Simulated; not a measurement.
## SrVO3, response to strain

Base system: SrVO3 in the cubic perovskite structure (space group Pm-3m, No. 221).

```
SrVO3
1.0
    3.85813     0.00000     0.00000
    0.00000     3.85813     0.00000
    0.00000     0.00000     3.85813
Sr V O
1 1 3
Cartesian
  0.00000   0.00000   0.00000
  1.92906   1.92906   1.92906
  0.00000   1.92906   1.92906
  1.92906   1.92906   0.00000
  1.92906   0.00000   1.92906
```

Cartesian axes are those of the cell as printed.

Strains are applied to the cell and any free atomic positions relax; under biaxial strain the out-of-plane vector relaxes too.

Calculations: plane-wave PAW DFT at the PBE level (unnamed code 420 eV), spin-orbit coupling left out, earlier PAW set.

Notes on the quantities. energy relative to the base: free energy F.

| change | space group | energy relative to the base | volume per atom |
|---|---|---|---|
| base | Pm-3m (No. 221) | 0 meV/atom | 11.49 Å³ |
| biaxial strain −2.53 %, plane normal [001], relaxed out of plane | P4/mmm (No. 123) | (withheld) | 11.13 Å³ |
| uniaxial strain ε_yy = −4.40 % | P4/mmm (No. 123) | +26 meV/atom | 10.98 Å³ |
| uniaxial strain ε_zz = −5.39 % | P4/mmm (No. 123) | +41 meV/atom | 10.87 Å³ |
| uniaxial strain ε_zz = +5.14 % | P4/mmm (No. 123) | +25 meV/atom | 12.08 Å³ |
| tensor shear ε_xy = −1.73 % | Cmmm (No. 65) | +5.0 meV/atom | 11.48 Å³ |
| tensor shear ε_yz = −0.62 % | Cmmm (No. 65) | (withheld) | 11.49 Å³ |
| tensor shear ε_yz = +3.74 % | Cmmm (No. 65) | (withheld) | 11.47 Å³ |

Q: What belongs in the blanks?

A: 
- biaxial strain −2.53 %, plane normal [001], relaxed out of plane, energy relative to the base: +18 meV/atom
- tensor shear ε_yz = −0.62 %, energy relative to the base: +0.6 meV/atom
- tensor shear ε_yz = +3.74 %, energy relative to the base: +23 meV/atom

Without a gap, meshes like the base's 12×12×12 leave anisotropic stresses uncertain by several tenths of a GPa, and small strain energies with them. Stability against distortions was not tested. Seeded moments were not kept for the base. No Hubbard U is applied, and correlation can decide whether such a compound is a metal. The final runs are not spin-polarised. An odd electron count without spin: SrVO3.
